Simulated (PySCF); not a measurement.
PySCF is run on BeSe (F-43m, 2 atoms in the cell), and the run fails. The aim is a self-consistent single point with DFT LDA, Gaussian basis gth-dzvp-molopt-sr, GTH pseudopotentials gth-pade, FFT density fitting with multigrid.

Cell that was meant: a = 3.6543 Å, b = 3.6543 Å, c = 3.6543 Å, α = 60.00°, β = 60.00°, γ = 60.00°.

Part of the input:

```python
Be              0              0              0
Se       1.291985       1.291985       1.291985
''',
    basis='gth-cc-dzvp',
    pseudo='gth-pade',
    ke_cutoff=300,
    precision=1e-06,
```

Output, abridged:

```
Traceback (most recent call last):
   [... frames left out ...]
pyscf.lib.exceptions.BasisNotFoundError: Basis for Be not found in pyscf/pbc/gto/basis/gth-cc-dzvp.dat

During handling of the above exception, another exception occurred:

Traceback (most recent call last):
   [... frames left out ...]
KeyError: 'Basis set gth-cc-dzvp does not exist'

During handling of the above exception, another exception occurred:

Traceback (most recent call last):
   [... frames left out ...]
pyscf.lib.exceptions.BasisNotFoundError: Basis set not found for Be in gth-cc-dzvp
```

### Question
From the messages shown, name the fault and mend the input.

### Answer
The fault is a basis set that lacks one of the elements. PySCF has a file for gth-cc-dzvp, but it holds no entry for Be, and the fallback search in the Basis Set Exchange doesn't know the set. To fix it, choose a basis that covers both Be and Se. The program stopped before any SCF iteration.

An input that runs soundly differs in these lines (not the only fix; some lines may just follow from the change or write a value another way):
```diff
-    basis='gth-cc-dzvp',
+    basis='gth-dzvp-molopt-sr',
```

With that input, the run converged in 6 iterations: free energy E − TS -653.0393 eV; top of the valence band (on the code's own zero) 5.42 eV; gap on the k-point mesh 3.21 eV (DFT LDA, Gaussian basis gth-dzvp-molopt-sr, GTH pseudopotentials gth-pade, FFT density fitting with multigrid).

On the sound input: the starting cell comes from a database of computed structures (which also holds hypothetical and non-ambient phases and stackings), without a prior relaxation at this level. Values carry the incompleteness of an atom-centred basis. The mesh is very coarse (it stands for a supercell whose shortest vector is 7 Å): a converged loop gives no converged values here.
